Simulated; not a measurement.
The starting structures come from a database of crystals and need not be the phases stable at ambient conditions.

Input:

```yaml
crystal:
  lattice:
    - [4.16811, 0.00000, 0.00000]
    - [-2.08406, 3.60969, 0.00000]
    - [0.00000, 0.00000, 6.83999]
  atoms:
    - { symbol: In, position: [0.66667, 0.33333, 0.50020] }
    - { symbol: In, position: [0.33333, 0.66667, 0.00020] }
    - { symbol: P, position: [0.66667, 0.33333, 0.87480] }
    - { symbol: P, position: [0.33333, 0.66667, 0.37480] }
```

Space group of this cell: P6_3mc, wurtzite. The cell is taken as given.

Level of theory: r2SCAN (plane waves, PAW).

The current runs along the normal of the first two printed vectors; no spin-orbit coupling. Scaled by the factor s: the length along the current (ions clamped). The meshes follow the cell: 12×12×6 and 12×12 across at s = 0.97, 12×12×6 and 12×12 across at s = 1.00, 12×12×4 and 12×12 across at s = 1.03.

```json
[
 {"s": "0.97", "mean pressure (GPa)": "2.5", "slowest mid-gap decay constant κ (1/Å)": "0.086"},
 {"s": "1.00", "mean pressure (GPa)": "0.1", "slowest mid-gap decay constant κ (1/Å)": "0.073"},
 {"s": "1.03", "mean pressure (GPa)": "-1.7", "slowest mid-gap decay constant κ (1/Å)": "?"}
]
```

Task: Take the slope of the slowest mid-gap decay constant κ against ln s from the two given rows, extrapolate to s = 1.03, and say what the run there gives.

Result: Slope = (0.086 − 0.073) / ln 0.97 = -0.427 1/Å. The line gives 0.073 + (-0.427) × ln 1.03 = 0.060 1/Å. The run gives 0.060 1/Å, on the line to the digits given.
